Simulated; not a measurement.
K2Te: response to strain

The reference is K₂Te in the anti-fluorite structure (space group Fm-3m, No. 225; a = 8.091 Å). Axes: x, y, z lie along the cube axes.

Strains are applied to the cell and any free atomic positions relax.

The values are results of plane-wave PAW DFT at the PBEsol level (unnamed code 420 eV), no spin-orbit coupling, not measurements.

Notes on the quantities. energy relative to the base: free energy F. gap character: the first label names only a nearby labelled k-point, and the valence band maximum can lie on a line between points (at ε_xy = +1.71 %, 0.80 of the way from Γ to Y₀).

| variant | gap character | energy relative to the base | volume per atom | band gap | smallest direct gap |
|---|---|---|---|---|---|
| base | indirect, on the K–Γ line → Γ | 0 meV/atom | 44.14 Å³ | 2.16 eV | 2.23 eV |
| tensor shear ε_xy = +1.71 % | indirect, Y₀ → Γ | ? | 44.12 Å³ | ? | ? |
| tensor shear ε_xy = +0.86 % | indirect, Y₀ → Γ | +0.3 meV/atom | 44.13 Å³ | 2.15 eV | 2.21 eV |
| tensor shear ε_xy = +0.29 % | indirect, S → Γ | 0.0 meV/atom | 44.14 Å³ | 2.16 eV | 2.22 eV |
| tensor shear ε_xy = +0.57 % | indirect, S → Γ | +0.1 meV/atom | 44.14 Å³ | 2.15 eV | 2.22 eV |
| tensor shear ε_xy = +1.43 % | indirect, Y₀ → Γ | +0.8 meV/atom | 44.13 Å³ | 2.14 eV | 2.20 eV |
| tensor shear ε_xy = +2.00 % | indirect, Y₀ → Γ | +1.5 meV/atom | 44.12 Å³ | 2.12 eV | ? |
| tensor shear ε_xy = +1.14 % | indirect, Y₀ → Γ | +0.5 meV/atom | 44.13 Å³ | 2.14 eV | 2.21 eV |

**Question.** What belongs in the blanks?

**Answer.** 
- tensor shear ε_xy = +1.71 %, energy relative to the base: +1.1 meV/atom
- tensor shear ε_xy = +1.71 %, band gap: 2.13 eV
- tensor shear ε_xy = +1.71 %, smallest direct gap: 2.19 eV
- tensor shear ε_xy = +2.00 %, smallest direct gap: 2.18 eV

Spin-orbit coupling, missing from the scalar runs, can matter with Te. Stability against distortions was not tested. k-point labels follow each cell's own Brillouin zone.
